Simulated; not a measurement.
AlAs under load (space group I-4m2), r2SCAN with spin-orbit coupling, rigid bands. Condition of this run: uniaxial stress zz = 2 GPa (compression positive) (the target of the relaxation). Band gap 1.52 eV, N_c = 6.22e18 cm⁻³ and N_v = 7.23e18 cm⁻³ at 300 K, conductivity masses along y (a = (0.00, 2.86, 2.76) Å; b = (2.86, 0.00, 2.76) Å; c = (2.86, 2.86, 0.00) Å) of 0.267 mₑ (electrons) and 0.559 mₑ (holes). Take k_BT = 0.02585 eV.

Q: What built-in voltage has an abrupt junction with N_A = 1e16 and N_D = 1e17 cm⁻³, all dopants ionised?

A: V_bi = E_g/e − (k_BT/e) ln(N_c N_v/(N_A N_D)) = 1.52 − 0.02585 × 10.71 = 1.24 V, for the computed gap.

Q: Find the intrinsic carrier density and the intrinsic Fermi level.

A: n_i = √(N_c N_v) exp(−E_g/2k_BT) = 6.71e18 × exp(−29.40) = 1.1e6 cm⁻³. The level lies (k_BT/2) ln(N_v/N_c) = 2 meV from mid-gap (positive towards the conduction band). Each 0.1 eV added to the gap lowers n_i by a factor of 6.9.

Q: A film of it is 8 nm thick, with its normal along the direction named. Estimate the confinement energies in an infinite well.

A: ħ²π²/(2m t²) = 0.376 eV·nm²/(m/mₑ × t²) gives 22.0 meV for electrons and 10.5 meV for holes, so the gap would widen to about 1.55 eV. Finite barriers and nonparabolic bands lower this, and with several valleys or bands the heaviest mass along the normal sets the lowest level, not this average.

Rigid bands with the computed gap; masses take one relaxation time for all states.
